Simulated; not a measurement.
A periodic cell of NiAl (B2 (CsCl type)) whose third vector is tilted, so that it holds one planar fault; atoms relaxed along the normal.

```xyz
10
Lattice="2.8935 0.0000 0.0000 0.0000 2.8935 0.0000 1.6879 0.0000 14.4674" Properties=species:S:1:pos:R:3 pbc="T T T"
Ni     0.0000     0.0000    13.4729
Al     1.4467     1.4467     0.9005
Ni     0.0000     0.0000     2.3261
Al     1.4467     1.4467     3.7262
Ni     0.0000     0.0000     5.1410
Al     1.4467     1.4467     6.5444
Ni     0.0000     0.0000     7.9469
Al     1.4467     1.4467     9.3509
Ni     0.0000     0.0000    10.7417
Al     1.4467     1.4467    12.1863
```

k-points: Γ-centred 14×14×3 mesh; occupations: Fermi-Dirac, 0.10 eV; spin polarisation not allowed. Spin-orbit coupling is left out.

### Question
By how much is the crystal slipped, and what fault energy does the program with PBE give against the unslipped cell?

### Answer
On the {100} plane the upper crystal moved by 7/12 of <100>, a shift of (1.69, 0.00) Å; the fault energy is 1450 mJ/m² at the held height of the stack.
